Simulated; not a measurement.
## Effect of uniaxial strain ε_xx = +2.44 % on B

Consider a hypothetical crystal of B with four atoms in the primitive cell, not the icosahedral boron known at ambient pressure (space group Cmce, No. 64; a = 2.9254 Å, b = 5.3063 Å, c = 3.2489 Å). Axes: x, y, z lie along a, b, c of the conventional cell.

The change: uniaxial strain ε_xx = +2.44 %, all other strain components held at zero; the atoms relax in the strained cell.

Computed with PBEsol, PAW, 420 eV (no spin-orbit coupling). k-mesh 13×13×10 (Γ-centred); smearing 0.05 eV (Fermi–Dirac).

| quantity | base | changed | shift |
|---|---|---|---|
| volume per atom | 6.30 Å³ | 6.46 Å³ | +0.15 Å³ |
| shortest interatomic distance | 1.758 Å | 1.761 Å | +0.004 Å |
| energy relative to the base (free energy F) | 0 meV/atom | +6.5 meV/atom | +6.5 meV/atom |
| pressure | 0.0 GPa | -6.0 GPa | -6.0 GPa |
| band gap | zero | zero | – |
| largest internal atomic displacement | – | 0.002 Å | – |
| stress (xx, yy, zz, yz, xz, xy; compression positive) (rough) | – | (-12.8, -2.4, -3.0, 0.0, 0.0, 0.0) GPa | – |

Final structure:

```xyz
4
Lattice="1.4984 -2.6532 0.0000 1.4984 2.6532 0.0000 0.0000 0.0000 3.2489" Properties=species:S:1:pos:R:3 pbc="T T T"
B      1.4984     0.8302     1.9182
B      1.4984    -0.8302     1.3308
B      1.4984    -1.8230     2.9553
B      1.4984     1.8230     0.2937
```

For a metal this mesh is rough: anisotropic stresses are uncertain by several tenths of a GPa, and small strain energies follow. No symmetry-breaking start was tried, so stability is untested.
